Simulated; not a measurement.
# H interstitial in zinc-blende GaP

Method: PBE, PAW (plane waves to 420 eV). A supercell of 64 sites (2×2×2 repeats of a cell of 8 atoms) was used; the energies come from a 2×2×2 shifted sampling of its zone. Site at the start: void with 4Ga nearest. Energies of charged states are corrected for periodic images (point charge plus alignment at distant sites). Dielectric constants: PBE linear response of the host. Host gap at this level: 1.57 eV. These values are not converged in cell size to better than tenths of an eV. Levels are measured in PBE's own, too narrow, gap. Spin–orbit coupling is left out. Each state is the lowest found from its start.

The name describes the start; the neighbours show where the atoms ended.

Charges with a result: +1, 0, −1. Others weren't obtained, and one of them could lie lower, also by skipping a charge.

```json
[
 {"charge": "+1", "moment (μB)": "not spin-polarised", "largest move off a lattice site (Å)": "0.59", "neighbours of the last H atom of the defect at the end (Å)": "P 1.43, Ga 1.91", "image correction with alignment (eV)": "0.15"},
 {"charge": "0", "moment (μB)": "1.0", "largest move off a lattice site (Å)": "0.52", "neighbours of the last H atom of the defect at the end (Å)": "P 1.54, Ga 1.74, Ga 3.00, Ga 3.00, Ga 3.00", "image correction with alignment (eV)": "0.00"},
 {"charge": "−1†", "moment (μB)": "not spin-polarised", "largest move off a lattice site (Å)": "1.13", "neighbours of the last H atom of the defect at the end (Å)": "Ga 1.56, P 2.10, Ga 2.92, Ga 2.92, Ga 2.93", "image correction with alignment (eV)": "0.11"}
]
```

† Not settled in this cell, so no level is given: charge −1: level within 0.1 eV of a band edge or past it.

Not the lowest form: the same atoms on another site or from another start ended lower, by 0.11 eV at charge 0; by 0.56 eV at charge −1. The levels below are those of this configuration alone.

Transition levels above the valence-band maximum: ε(+1/0) = 1.29 eV.

Flagged in the runs: a strain field that reaches the edge of the cell.
